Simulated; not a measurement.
The reference is MoS$_{2}$ in the 2H-MoS2 type structure (space group P6_3/mmc, No. 194; a = 3.173 Å, c = 12.437 Å; layered, stacked along the Cartesian z axis).

Method: r2SCAN+rVV10, no spin-orbit coupling, earlier PAW set.

Each stacking is fully relaxed; shifts [u, v] are in units of the layer's in-plane vectors (at 120° in hexagonal layers), while a₁, a₂ are such vectors taken at 60°.

One change was made to it. Results:

| quantity | base | after |
|---|---|---|
| energy relative to the base (σ→0) | 0 meV/atom | +25 meV/atom |
| band gap | 1.01 eV | 1.34 eV |
| volume per atom | 18.08 Å³ | 19.77 Å³ |
| gap character (in this cell's own zone, which can be folded) | – | indirect, A → K |

### Question
What was done to the base?
A) one layer a cell, next layer shifted by (a₁+a₂)/3, start R3m
B) one layer a cell, next layer shifted by [0, 0], start P-6m2
C) two layers a cell, second shifted by (a₁+a₂)/3, start P-6m2
D) two layers a cell, second turned by 180° and shifted by 2(a₁+a₂)/3, start P6_3/mmc

### Answer
B, one layer a cell, next layer shifted by [0, 0], start P-6m2. For comparison, the band gap in the other runs: one layer a cell, next layer shifted by (a₁+a₂)/3, start R3m gives 1.02 eV; two layers a cell, second turned by 180° and shifted by 2(a₁+a₂)/3, start P6_3/mmc gives 1.04 eV; two layers a cell, second shifted by (a₁+a₂)/3, start P-6m2 gives 1.00 eV.

Whether these cells are dynamically stable was not tested. k-point labels follow each cell's own Brillouin zone.
